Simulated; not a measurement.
The reference is Fe2As (space group P4/nmm, No. 129; a = 3.570 Å, c = 5.765 Å; ferromagnetic). Axes: x, y, z lie along a, b, c of the conventional cell.

Computed with PBEsol (PAW; 420 eV plane waves; no spin-orbit coupling).

Modification: an isotropic linear strain of −2.99 %; the atoms relax in the strained cell.

Problem. Predict the stress tensor and what it implies for the stiffness.

Solution. Stress of the strained cell less that of the base (GPa, compression positive):
```
   16.2     0.0     0.0
    0.0    16.2     0.0
    0.0     0.0    23.5
```

Then B = −ΔP/(ΔV/V₀) with ΔV/V₀ = -0.0870 gives secant stiffness values (nonlinear terms included at this strain): B (at held cell shape, above the free-shape value) ≈ 214 GPa.

As a check, the harmonic strain energy −½ V₀ Δσ:ε is 64 meV/atom; the computed energy rise is 58 meV/atom.

The magnetic state is the one reached from the starting moments; the real material's order can differ, and small cells can't hold many antiferromagnetic ones. Stability against distortions was not tested.
